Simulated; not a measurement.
**PbTiO3: pressure series**

The reference is PbTiO3 in the cubic perovskite structure (space group Pm-3m, No. 221; a = 3.967 Å).

Cell and atoms are relaxed at each pressure.

The values are results of Kohn–Sham DFT with the PBE functional, run with PAW and 420 eV plane waves, no spin-orbit coupling, earlier PAW set, not measurements.

| pressure (GPa) | volume per atom (Å³/atom) |
|---|---|
| -2 | 12.630 |
| -1 | 12.554 |
| 0 | 12.481 |
| 1.8 | 12.355 |
| 9 | 11.911 |
| 18 | ? |
| 30 | 10.963 |
| 45 | 10.469 |
| 60 | 10.066 |

Task: Fit the third-order Birch–Murnaghan form P(V) = (3B₀/2)[(V₀/V)^(7/3) − (V₀/V)^(5/3)]·[1 + (3/4)(B₀′ − 4)((V₀/V)^(2/3) − 1)] (squares taken in P) to the rows shown and predict the withheld row.

Result: Least squares on the printed values gives V₀ = 12.481 Å³/atom, B₀ = 174 GPa, B₀′ = 4.4; this predicts 11.456 Å³/atom, and the run gives 11.455 Å³/atom, in agreement.

Load acts through the strain it causes; cell and atoms are relaxed under it. No phonon test of stability was made. No other phases were tried under pressure. All final runs are without spin polarisation. Many cubic perovskites are stable only at high temperature; tilts and polar distortions were not tested. This is not the structure that PbTiO3 has at room temperature and ambient pressure.
